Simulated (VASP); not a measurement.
# GaSb: energy against strain

GaSb (zinc blende, F-43m, 28.754 Å³/atom and stress up to 0.22 GPa in the relaxed cell, cube axes along x, y and z) under an equal strain ε along x and y, with z held. r2SCAN in VASP (plane waves, PAW), 480 eV, 10×10×10 Γ-centred mesh, Gaussian smearing 0.05 eV; ions are relaxed, or left where forces stay under 0.02 eV/Å, within the symmetry of each cell.

Here s stands for strain and y for E less E0.

| strain (%) | E less E0 (meV/atom) |
|---|---|
| -1.50 | 6.37 |
| -1.00 | 3.09 |
| -0.50 | 0.96 |
| 0.00 | 0.00 |
| 0.50 | 0.15 |
| 1.00 | 1.38 |
| 1.50 | 3.66 |
| 3.00 | ? |

Fit y against s with a parabola, and predict the withheld value at s = 3.00.

Least squares gives y = 0.000 - 0.8829·s + 2.2295·s². Residuals (row less fit): 0.029, -0.022, -0.039, 0.000, 0.034, 0.033, -0.032; standard error 0.039 (degrees of freedom: 4). Twice the quadratic coefficient over the volume, 2 × 2.2295 meV × 10⁴ × 0.1602 / 28.754 Å³, is the elastic constants 2(C11 + C12) = 248 ± 2 GPa (± standard error of the fit, which holds the terms cut off). At the withheld row, y = 0.000 - 0.8829 × 3.0 + 2.2295 × 3.0² = 17.417 meV/atom. The calculation gives 16.27 meV/atom, 1.147 meV/atom below the prediction (7.0 % of the range of y in the table). The row lies outside the fitted rows, so this is an extrapolation. From the scatter of the fitted rows alone, a prediction at this place has a standard error of 0.150 meV/atom, so the miss is 7.6 times that.

A polynomial of degree 3 through the 12 other runs of the series gives 16.24 there, so most of the miss is curvature that the fit leaves out. Spin-orbit coupling is left out, which can shift these values for the heavy elements here. Rows are the converged runs of the series near zero and its far end; series whose fitted rows scatter by over a few per cent of the range, as at a crossing or softening among them, aren't shown in this form, nor equations of state whose B0' disagrees with the runs' pressures. Most that stay on the fit to the last digits aren't either.
